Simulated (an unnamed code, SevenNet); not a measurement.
## How well does each level of theory give the equilibrium volume per atom of LaBr3 (P6₃/m, No. 176)?

Reference value: 30.98 Å³/atom (measured, temperature not stated, no zero-point or thermal correction, from a published cell, pressure not stated; literature value).

### Question
What do SevenNet-l3i5, LDA, PBE, revPBE, PBE-D4, r²SCAN, r²SCAN-D4 give, and how far is each from the reference?

### Answer

```csv
level (code),value (Å³/atom),difference (%)
SevenNet-l3i5,32.41,+4.6
LDA (unnamed code),29.05,-6.2
PBE (unnamed code),32.33,+4.4
revPBE (unnamed code),34.47,+11.3
PBE-D4 (unnamed code),30.76,-0.7
r²SCAN (unnamed code),31.85,+2.8
r²SCAN-D4 (unnamed code),31.32,+1.1
```

The levels aren't ranked against this reference (sources at odds).

The reference isn't brought to a static lattice, while the calculations are for one, so the differences are not the levels' errors alone. A static lattice is as a rule a little smaller than the measured one.  revPBE: the cell is over a tenth larger than the published one: the level's own overestimate, in the same structure and without a dispersion correction. PBE-D4 and r²SCAN-D4 come close to the published cell. Cutoffs differ between the levels. The unnamed code's density-functional and Hartree–Fock values are scalar-relativistic unless marked +SOC, with PAW data made under PBE.

Machine-learned potentials (SevenNet-l3i5) are trained on DFT data: a solid inside that data is no test of them.

Differences are worked out from the printed values.

The unnamed code is an electronic-structure program.
